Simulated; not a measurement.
The parent structure is Bi2Te3 in the Bi2Te3 type structure (space group R-3m, No. 166; a = 4.3152 Å, c = 29.6191 Å (hexagonal axes)).

Modification: the layers are restacked (one layer a cell, next layer shifted by a/√3 one way, start R-3m; a/√3 is a third of the long diagonal of a hexagonal layer's cell, and shifts in brackets are in units of the in-plane vectors) and relaxed.

Levels (PAW): PBEsol-D3(BJ) (420 eV, scalar-relativistic without spin-orbit coupling); r2SCAN (500 eV, no spin-orbit coupling).

The geometry is relaxed with PBEsol-D3(BJ).

PBEsol-D3(BJ) smallest direct gap: 0.67 eV
PBEsol-D3(BJ) band gap: 0.59 eV
PBEsol-D3(BJ) width of the top valence band: 1.08 eV
PBEsol-D3(BJ) gap character: indirect, T–H₂ (25 % along) → Γ

Q: What does r2SCAN give at this geometry for the smallest direct gap, band gap, width of the top valence band and gap character?

A: The smallest direct gap grows by 0.321 eV (0.67 eV → 1.00 eV); the band gap grows by 0.37 eV (0.59 eV → 0.96 eV); the width of the top valence band rises by 0.12 eV to 1.20 eV; the gap character (in this cell's own zone, which can be folded) remains indirect, T–H₂ (25 % along) → Γ.

Single points use the geometry relaxed with PBEsol-D3(BJ). Spin-orbit coupling, missing from both runs, is strong in Bi and Te and can change these gaps and the band edges greatly, so they shouldn't be set against measured gaps. Stability against distortions was not tested.
